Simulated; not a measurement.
Start from Pd in the fcc (Cu type) structure (space group Fm-3m, No. 225).

```xyz
1
Lattice="0.0000 1.9714 1.9714 1.9714 0.0000 1.9714 1.9714 1.9714 0.0000" Properties=species:S:1:pos:R:3 pbc="T T T"
Pd     0.0000     0.0000     0.0000
```

Cartesian axes are those of the cell as printed.

Calculations: PBE, PAW, 420 eV (no SOC).

For the base:

| Item | Value |
|---|---|
| Pressure | 0.0 GPa |
| Shortest interatomic distance | 2.788 Å |
| Band gap | zero |

It is then changed as follows: uniaxial strain ε_xx = −0.25 %, all other strain components held at zero, atoms relaxed at fixed cell.

Q: How does this affect the pressure?

A: The pressure (mean of the normal stresses, compression positive) goes from zero to 0.4 GPa.

Q: What does the calculation give for the energy relative to the base after the change?

A: The energy is nearly the same.

Q: Estimate the effect on the shortest interatomic distance.

A: The shortest interatomic distance drops by 0.0035 Å, from 2.788 Å to 2.784 Å.

Q: Estimate the effect on the band gap.

A: The band gap is still zero.

Without a gap, meshes like the base's 20×20×20 leave anisotropic stresses uncertain by several tenths of a GPa, and small strain energies with them. No phonon test of stability was made. All final runs are without spin polarisation.
